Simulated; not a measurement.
**By hand: energy of configuration A over configuration B**

This concerns the energy of configuration A over configuration B. The value is E(A) − E(B).

A: a layer of C (graphite, P6₃/mmc), 74 atoms, hexagonal cell of 14.79 Å (189.4 Å²), symmetry Cmm2 within 0.02 Å, 2.0 Å thick under 15 Å of vacuum, in-plane vectors held at the crystal's; planes from bottom to top: C70 | C2 | H2, its two faces unlike (dipole correction applied); the layer is one graphene sheet with two H atoms on its top face, on neighbouring carbons of the sheet, which are lifted out of the plane and each bound to the other and to 2 more C at 1.51 Å; spin state with PBE: run without spin.

B: a layer of C (graphite, P6₃/mmc), 74 atoms, hexagonal cell of 14.79 Å (189.4 Å²), symmetry Cmm2 within 0.02 Å, 1.9 Å thick under 15 Å of vacuum, in-plane vectors held at the crystal's; planes from bottom to top: C72 | H2, its two faces unlike (dipole correction applied); the layer is the same graphene sheet with two H atoms on its top face, on two carbons of the sheet that are not neighbours but lie on opposite sublattices, each bound to 3 C at 1.50 Å; spin state with PBE: run without spin.

The program with PAW potentials; structures come from PBE+D3(BJ) relaxations, nuclei static, no net charge. The program runs with its PAW set soft_1. Other levels take these structures. The lattices are those relaxed with PBE+D3(BJ), so at other levels the solids can be strained, which adds to the spread. Larger cells are relaxed from a start prepared with the learned potential CHGNet, on a coarser mesh till forces fall under 0.03 eV/Å, which some starts already meet. A dispersion term (D3(BJ), or D4 for r2SCAN) was computed beside these levels and is taken off wherever the name lacks it. Cell A has symmetry Cmm2 within 0.02 Å and got no random move, so less symmetric positions, which may lie lower, weren't tried. Cell B has symmetry Cmm2 within 0.02 Å and got no random move, so less symmetric positions, which may lie lower, weren't tried.

Total energies of the cells in eV, on a 2×2×1 k-mesh, at zero smearing width. They compare only within one column; the weights balance every element.

| cell | atoms | weight | PBE | RPBE |
|---|---|---|---|---|
| A: graphene with 2 H on neighbouring C | 74 | +1 | -18097.72978 | -18192.32306 |
| B: graphene with 2 H on non-neighbouring C of opposite sublattices | 74 | −1 | -18097.69654 | -18192.26786 |

PBE: (-18097.72978) − (-18097.69654) = -0.033 eV.

RPBE: (-18192.32306) − (-18192.26786) = -0.055 eV.
